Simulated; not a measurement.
# Worked sum: energy of one form of BiB over another

This concerns the energy of one form of BiB over another. The value is E(A) − E(B), in meV per atom.

A: BiB (wurtzite, P6₃mc), 4 atoms in the cell; this is a structure built by hand that this text hasn't matched to a measured one.
```
CELL_PARAMETERS angstrom
      3.88932     0.00000     0.00000
     -1.94466     3.36825     0.00000
      0.00000     0.00000     6.40793
ATOMIC_POSITIONS crystal
  B  0.66667 0.33333 0.00001
  B  0.33333 0.66667 0.50001
  Bi 0.66667 0.33333 0.62519
  Bi 0.33333 0.66667 0.12519
```

B: BiB (zinc blende, F-43m), 2 atoms in the cell; this is a structure built by hand that this text hasn't matched to a measured one.
```
BiB
1.0
    0.00000     2.76147     2.76147
    2.76147     0.00000     2.76147
    2.76147     2.76147     0.00000
Bi B
1 1
Cartesian
  1.38073   1.38073   1.38073
  0.00000   0.00000   0.00000
```

The program with PAW potentials; structures come from PBE relaxations, nuclei static, no net charge. The program runs with its default PAW set. A dispersion term (D3(BJ), or D4 for r2SCAN) was computed beside these levels and is taken off wherever the name lacks it. The runs are scalar-relativistic, without spin-orbit coupling.

Total energies of the cells in eV, at zero smearing width. They compare only within one column; the weights balance every element.

| cell | atoms | weight | PBE |
|---|---|---|---|
| A: BiB (wurtzite) | 4 | +1 | -25101.71600 |
| B: BiB (zinc blende) | 2 | −2 | -12550.87685 |

PBE: (-25101.71600) − 2 × (-12550.87685) = 0.038 eV; dividing by 4 atoms gives 9 meV/atom.

What follows from the PBE value: Against the thermal energy at 300 K, k_BT = 25.9 meV, the difference of 9.4 meV per atom is 0.36 k_BT. To turn the order at 1000 K, where k_BT = 86.2 meV, the higher one would need 0.11 k_B per atom more entropy.
